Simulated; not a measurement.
# A computed series for MgZn2: pressure series

Consider MgZn$_{2}$ (space group P6_3/mmc, No. 194).

```
MgZn2
1.0
    5.13526     0.00000     0.00000
   -2.56763     4.44727     0.00000
    0.00000     0.00000     8.33787
Mg Zn
4 8
Direct
  0.33333   0.66667   0.06270
  0.66667   0.33333   0.93730
  0.66667   0.33333   0.56270
  0.33333   0.66667   0.43730
  0.00000   0.00000   0.00000
  0.00000   0.00000   0.50000
  0.16964   0.33929   0.75000
  0.83036   0.66071   0.25000
  0.83036   0.16964   0.25000
  0.16964   0.83036   0.75000
  0.66071   0.83036   0.75000
  0.33929   0.16964   0.25000
```

Cell and atoms are relaxed at each pressure.

Computed with PBEsol/PAW, without spin-orbit coupling.

```tsv
pressure (GPa)	volume per atom (Å³/atom)
-2	16.336
0	15.868
0.3	15.805
0.7	?
1.5	15.563
3	15.288
5	14.961
7.5	14.599
10	14.278
```

**Question.** Fit the third-order Birch–Murnaghan form P(V) = (3B₀/2)[(V₀/V)^(7/3) − (V₀/V)^(5/3)]·[1 + (3/4)(B₀′ − 4)((V₀/V)^(2/3) − 1)] (squares taken in P) to the rows shown and predict the withheld row.

**Answer.** Least squares on the printed values gives V₀ = 15.869 Å³/atom, B₀ = 73.8 GPa, B₀′ = 4.7; this predicts 15.722 Å³/atom, and the run gives 15.722 Å³/atom, in agreement.

Load acts through the strain it causes; cell and atoms are relaxed under it. Stability against distortions was not tested. No other phases were tried under pressure.
